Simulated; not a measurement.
For L1₀ (CuAu-type) CuAu, PBEsol-D3(BJ) (PAW) gives:

lattice parameter a: 2.784 Å
lattice parameter c: 3.530 Å
formation enthalpy: -0.046 eV/atom

Question: What does HSE06 (plane waves, PAW) give for the same quantities?

Answer: 
- lattice constant a: 2.896 Å (goes up by 4.0 %)
- lattice parameter c: 3.533 Å (increases by 0.1 %)
- formation enthalpy: -0.094 eV/atom (moves by -0.048 eV/atom)

For comparison: lattice constant a 2.8 Å (measured, temperature not stated, not corrected to a static lattice; as tabulated in Nepal et al. (2019), arXiv:1905.09348); lattice parameter c 3.67 Å (measured, temperature not stated, not corrected to a static lattice; as tabulated in Mehl et al. (2016), arXiv:1607.02532); formation enthalpy -0.093 eV/atom (measured, 320 K, not corrected to a static lattice; as tabulated in Nepal et al. (2019), arXiv:1905.09348).

Changes are worked out from the printed values.

Unless a cell is named, each level is at its own relaxed cell (PBEsol-D3(BJ) 13.68, HSE06 14.81 Å³/atom).

Levels without +SOC leave out spin–orbit coupling, which shifts energies and cells of such heavy elements.

Caveats: exact exchange on metals is sensitive to the k mesh and can open a false gap (HSE06); the run warned that the count of filled bands differs between k points (HSE06). The program's density-functional and Hartree–Fock values are scalar-relativistic unless marked +SOC, with PAW data made under PBE.
